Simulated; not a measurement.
Consider a (111) superlattice of 4 double layers of MgS and 5 of ZnSe (both in the zinc blende type), in-plane lattice that of GaAs; the cell holds Mg4S4Zn5Se5 (MgS held in this type, which need not be the stable form). Offsets are the edge of ZnSe less that of MgS.

Methods: PBE (plane waves to 420 eV, PAW); r2SCAN (plane waves to 500 eV, PAW); HSE06 (plane waves to 420 eV, PAW); HSE06 with spin-orbit coupling (plane waves to 420 eV, PAW). Geometries and values that name no level are of the first. Values not marked SOC have no spin–orbit coupling; PBE gaps are too small against experiment. Its k-point mesh 9×9×1, Fermi–Dirac width 0.01 eV. HSE06 ran on meshes of its own (6×6×1, 6×6×2); its edges and gaps are taken over the mesh and over extra points off it, mostly where PBE has its edges.

Q: Predict its period, gap and band alignment.

A: 
```
Item                                                                                     Result
------------------------------------------------------------------------  ---------------------
period                                                                                  29.63 Å
in-plane lattice vector                                                                 4.063 Å
strain of bulk MgS held on this lattice, in plane and along the normal    +0.84 %, then -0.65 %
PBE gap of the superlattice over the mesh and listed points off it                      1.39 eV
HSE06 gap of the superlattice over the mesh and listed points off it                    2.44 eV
r2SCAN gap of the superlattice over the mesh and listed points off it                   1.92 eV
HSE06+SOC gap of the superlattice over the mesh and listed points off it                2.30 eV
valence offset, ZnSe less MgS (PBE)                                                    +1.25 eV
valence offset, ZnSe less MgS (HSE06 edges on the PBE line-up)                         +1.34 eV
```
